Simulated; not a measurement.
The reference is ZnO in the wurtzite structure (space group P6_3mc, No. 186; a = 3.2300 Å, c = 5.2144 Å). Axes: x lies along a and z along c of the hexagonal cell.

Calculations: PBEsol (PAW, no SOC).

Before the change:

- Electron mass = 0.13 mₑ (at Γ)
- Valence-band top at Γ = 0.00, 0.00, -0.10 eV
- Gap character = direct at Γ
- Band gap = 0.70 eV
- Shortest interatomic distance = 1.969 Å

It is then changed as follows: uniaxial strain ε_xx = +1.80 %, all other strain components held at zero; the atoms relax in the strained cell.

### Question
Predict the new electron mass.

### Answer
The electron mass goes from 0.13 mₑ (at Γ) to 0.13 mₑ along x, 0.13 mₑ along y, 0.13 mₑ along z (at Γ).

### Question
What does the calculation give for the valence-band top at Γ after the change?

### Answer
The valence-band top at Γ (three highest levels, from the VBM) goes from 0.00, 0.00, -0.10 eV to 0.00, -0.04, -0.10 eV.

### Question
How does this affect the gap character?

### Answer
The gap character is still direct at Γ.

### Question
What happens to the band gap?

### Answer
The band gap drops by 0.03 eV, from 0.70 eV to 0.67 eV.

### Question
What does the calculation give for the shortest interatomic distance after the change?

### Answer
The shortest interatomic distance increases by 0.012 Å (1.969 Å → 1.981 Å).

Masses are band curvatures over ±0.01 Å⁻¹ around the edge. No phonon test of stability was made. k-point labels follow each cell's own Brillouin zone.
